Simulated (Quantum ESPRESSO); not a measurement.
Quantum ESPRESSO run on Mg7Si4O16 (C2, 27 atoms in the cell): self-consistent single point.

Computed with Wu-Cohen GGA, SSSP 1.1.2 efficiency (PBE) pseudopotentials (plane waves; Quantum ESPRESSO).

```
CELL_PARAMETERS angstrom
      4.96136    -5.89811     0.00000
      4.96136     5.89811     0.00000
     -3.03915     0.00000     4.80337
ATOMIC_POSITIONS crystal
  Mg 0.51983 0.01251 0.00245
  Mg 0.98749 0.48017 0.99755
  Mg 0.71878 0.72324 0.96286
  Mg 0.27676 0.28122 0.03714
  Mg 0.13972 0.86028 0.50000
  Mg 0.87712 0.12288 0.50000
  Mg 0.12544 0.87456 0.00000
  Si 0.23678 0.49690 0.61930
  Si 0.50310 0.76322 0.38070
  Si 0.76230 0.51398 0.39526
  Si 0.48602 0.23770 0.60474
  O  0.73943 0.28041 0.27938
  O  0.71959 0.26057 0.72062
  O  0.25680 0.73224 0.75032
  O  0.26776 0.74320 0.24968
  O  0.97693 0.95887 0.23339
  O  0.04113 0.02307 0.76661
  O  0.46276 0.46492 0.71665
  O  0.53508 0.53724 0.28335
  O  0.60357 0.85597 0.71899
  O  0.14403 0.39643 0.28101
  O  0.38183 0.12693 0.74839
  O  0.87307 0.61817 0.25161
  O  0.12443 0.37961 0.74837
  O  0.62039 0.87557 0.25163
  O  0.87288 0.62364 0.73823
  O  0.37636 0.12712 0.26177
```

Reference input (self-consistent single point, DFT, LDA (PZ), plane waves, GBRV 1.5 ultrasoft (LDA) pseudopotentials): ecutwfc = 40 Ry; ecutrho = 200 Ry; occupations = smearing; smearing = marzari-vanderbilt; degauss = 0.0073499 Ry; potentials = {Mg: mg_lda_v1.4.uspp.F.UPF, Si: si_lda_v1.uspp.F.UPF, O: o_lda_v1.2.uspp.F.UPF}; K_POINTS = automatic 3 3 4 1 1 1; conv_thr = 1e-08 Ry. This run's input differs from it in these lines:

```diff
@@ -12,4 +12,4 @@
     ntyp = 3
-    ecutwfc = 40
-    ecutrho = 200
+    ecutwfc = 55
+    ecutrho = 440
     occupations = 'smearing'
@@ -17,2 +17,3 @@
     degauss = 0.0073499
+    input_dft = 'wc'
 /
@@ -22,5 +23,5 @@
 ATOMIC_SPECIES
-Mg    24.3050  mg_lda_v1.4.uspp.F.UPF
-Si    28.0850  si_lda_v1.uspp.F.UPF
-O     15.9990  o_lda_v1.2.uspp.F.UPF
+Mg    24.3050  Mg.pbe-n-kjpaw_psl.0.3.0.UPF
+Si    28.0850  Si.pbe-n-rrkjus_psl.1.0.0.UPF
+O     15.9990  O.pbe-n-kjpaw_psl.0.1.UPF
 CELL_PARAMETERS angstrom
```

Log, with long lists cut:

```
     Self-consistent Calculation

     iteration #  1     ecut=    55.00 Ry     beta= 0.70

---- Real-time Memory Report at c_bands before calling an iterative solver
          1002 MiB given to the printing process from OS
           415 MiB allocation reported by mallinfo(arena+hblkhd)
------------------

     total energy              =    -941.40172098 Ry
     estimated scf accuracy    <       5.32411394 Ry

     iteration #  2     ecut=    55.00 Ry     beta= 0.70

---- Real-time Memory Report at c_bands before calling an iterative solver
          1293 MiB given to the printing process from OS
   [... lines left out ...]

---- Real-time Memory Report at c_bands before calling an iterative solver
          1313 MiB given to the printing process from OS
           483 MiB allocation reported by mallinfo(arena+hblkhd)
------------------

     total energy              =    -943.88400017 Ry
     estimated scf accuracy    <       0.00000003 Ry

     iteration # 17     ecut=    55.00 Ry     beta= 0.70

---- Real-time Memory Report at c_bands before calling an iterative solver
          1313 MiB given to the printing process from OS
           483 MiB allocation reported by mallinfo(arena+hblkhd)
------------------
     End of self-consistent calculation

     the Fermi energy is     4.5246 ev

!    total energy              =    -943.88400018 Ry
     estimated scf accuracy    <          2.0E-09 Ry
     smearing contrib. (-TS)   =       0.00037140 Ry
     internal energy E=F+TS    =    -943.88437159 Ry

      -> PAW hartree energy AE =     444.62445447 Ry
      -> PAW hartree energy PS =    -442.45668148 Ry
      -> PAW xc energy AE      =    -492.51402585 Ry
      -> PAW xc energy PS      =     124.75602834 Ry
      -> total E_H with PAW    =     174.01661789 Ry
      -> total E_XC with PAW   =    -524.28475616 Ry

     convergence has been achieved in  17 iterations

     Forces acting on atoms (cartesian axes, Ry/au):

     atom    1 type  1   force =     0.00317453    0.00129471    0.00133537
   [... lines left out ...]

     Total force =     0.025647     Total SCF correction =     0.000083

          total   stress  (Ry/bohr**3)                   (kbar)     P=      -42.63
  -0.00027316   0.00000000   0.00000925          -40.18        0.00        1.36
   0.00000000  -0.00029325   0.00000000            0.00      -43.14        0.00
   0.00000925   0.00000000  -0.00030302            1.36        0.00      -44.58

   JOB DONE.
```

The run converged in 17 iterations. Against the reference run the pressure goes from -9.50 to -4.26 GPa and the largest force goes from 0.396 to 0.206 eV/Å. The full log also holds: “WARNING: integrated charge=   126.00005017, expected=   126.00000000”. The full log also holds: “WARNING: integrated charge=   126.00006138, expected=   126.00000000”.

The starting cell comes from a database of computed structures (which also holds hypothetical and non-ambient phases and stackings), without a prior relaxation at this level. With a pressure of about -4 GPa the cell is away from its equilibrium volume at this level. The run gives no clean gap (levels at the Fermi energy touch, overlap or are partly filled at this smearing), which alone does not show that the compound is a metal. Counted as Mg²⁺, Si⁴⁺ and O²⁻, the cell is two electrons short of filled oxygen shells. Such holes can carry magnetic moments, but the run was made without spin polarisation, so a magnetic state was not tried. The off-diagonal (shear) stress in the log is not reliable with these PAW potentials.

Cost on one core of a shared machine: roughly 9 min.
